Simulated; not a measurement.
Base system: Rh in the fcc (Cu type) structure (space group Fm-3m, No. 225; a = 3.8015 Å; relaxed with 0.1 eV smearing). Axes: x, y, z lie along the cube axes.

Level of theory: plane-wave PAW DFT at the r2SCAN level (unnamed code 500 eV), no spin-orbit coupling.

A first run, uniaxial strain ε_zz = −2.01 %, gives secant values C11 ≈ 470 GPa and C12 ≈ 220 GPa from its stress. A second run applies biaxial strain +2.53 %, plane normal [001], relaxed out of plane.

Q: What does linear elasticity predict for −ε⊥/ε∥ in the second run, and what does the run give?

A: Linear elasticity: 2 C12/C11 ≈ 0.94 with the rounded constants above. The run gives 0.89; much of the difference comes from rounding C11 and C12, the rest from nonlinear terms at these strains and numerical noise.

Stability against distortions was not tested. The final runs are not spin-polarised. Rh lies near a magnetic instability that expansion can trigger; it was not tested.
